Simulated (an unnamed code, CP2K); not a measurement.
A CP2K input for a self-consistent single point of CoBiO3 (P4mm, 5 atoms in the cell) (DFT LDA (Pade form), GPW, DZVP-MOLOPT-PBE-GTH basis, GTH-PBE potentials (POTENTIAL_UZH)):

```
&GLOBAL
  PROJECT bulk
  RUN_TYPE ENERGY_FORCE
  PRINT_LEVEL LOW
&END GLOBAL
&FORCE_EVAL
  METHOD Quickstep
  STRESS_TENSOR ANALYTICAL
  &DFT
    BASIS_SET_FILE_NAME BASIS_MOLOPT_UZH
    POTENTIAL_FILE_NAME POTENTIAL_UZH
    &QS
      METHOD GPW
      EPS_DEFAULT 1E-10
    &END QS
    &MGRID
      CUTOFF 650
      REL_CUTOFF 50
      NGRIDS 5
    &END MGRID
    &SCF
      SCF_GUESS ATOMIC
      EPS_SCF 1E-6
      MAX_SCF 100
      ADDED_MOS 8
      &DIAGONALIZATION
        ALGORITHM STANDARD
      &END DIAGONALIZATION
      &MIXING
        METHOD BROYDEN_MIXING
        ALPHA 0.3
        NBUFFER 10
      &END MIXING
      &SMEAR ON
        METHOD FERMI_DIRAC
        ELECTRONIC_TEMPERATURE [K] 1160.45
      &END SMEAR
    &END SCF
    &KPOINTS
      SCHEME MONKHORST-PACK 9 9 9
    &END KPOINTS
    &XC
      &XC_FUNCTIONAL PADE
      &END XC_FUNCTIONAL
    &END XC
    &PRINT
      &MO
        EIGENVALUES T
        OCCUPATION_NUMBERS T
        NDIGITS 8
        FILENAME mo
        &EACH
          QS_SCF 0
        &END EACH
        ADD_LAST NUMERIC
      &END MO
      &MULLIKEN OFF
      &END MULLIKEN
    &END PRINT
  &END DFT
  &SUBSYS
    &CELL
      ABC 3.71587400 3.71587400 4.01158200
      ALPHA_BETA_GAMMA 90.00000000 90.00000000 90.00000000
      PERIODIC XYZ
    &END CELL
    &COORD
      Co       1.85793700     1.85793700     2.49845339
      Bi       0.00000000     0.00000000     0.20443022
      O        1.85793700     0.00000000     2.79238200
      O        0.00000000     1.85793700     2.79238200
      O        1.85793700     1.85793700     0.65216289
    &END COORD
    &KIND Co
      BASIS_SET DZVP-MOLOPT-PBE-GTH-q17
      POTENTIAL GTH-PBE-q17
    &END KIND
    &KIND Bi
      BASIS_SET DZVP-MOLOPT-PBE-GTH-q5
      POTENTIAL GTH-PBE-q5
    &END KIND
    &KIND O
      BASIS_SET DZVP-MOLOPT-PBE-GTH-q6
      POTENTIAL GTH-PBE-q6
    &END KIND
  &END SUBSYS
  &PRINT
    &FORCES ON
    &END FORCES
    &STRESS_TENSOR ON
    &END STRESS_TENSOR
  &END PRINT
&END FORCE_EVAL
```

Question: Give the unnamed-code input for the same structure, mesh, smearing and functional.

Answer: One input that does it (others would too):

Unnamed-code input:
```yaml
# CoBiO3
crystal:
  lattice:
    - [3.715874, 0.000000, 0.000000]
    - [0.000000, 3.715874, 0.000000]
    - [0.000000, 0.000000, 4.011582]
  atoms:
    - { symbol: Co, position: [0.500000, 0.500000, 0.622810] }
    - { symbol: Bi, position: [0.000000, 0.000000, 0.050960] }
    - { symbol: O, position: [0.500000, 0.000000, 0.696080] }
    - { symbol: O, position: [0.000000, 0.500000, 0.696080] }
    - { symbol: O, position: [0.500000, 0.500000, 0.162570] }
kpoints:
  mp_grid:
    grid: [9, 9, 9]
hamiltonian:
  xc: lda
  pseudopotentials:
    paw: { folder: ./paw }
    kind: paw
scf:
  occupations:
    method: fermi_dirac
    width: 0.0073 Ry
output:
  forces: true
  eigenvalues: true
  stress: true
```

Basis, cutoffs, solver keys and any potentials are the target program's own. This input uses DFT, LDA (PW92), plane waves, PAW files made with PBE. LDA parametrisations can differ slightly between programs. The width in Ry is rounded to four decimals.

The starting cell comes from a database of computed structures (which also holds hypothetical and non-ambient phases and stackings), without a prior relaxation at this level. Its lattice was rescaled by a random factor within 2.5 % of one.
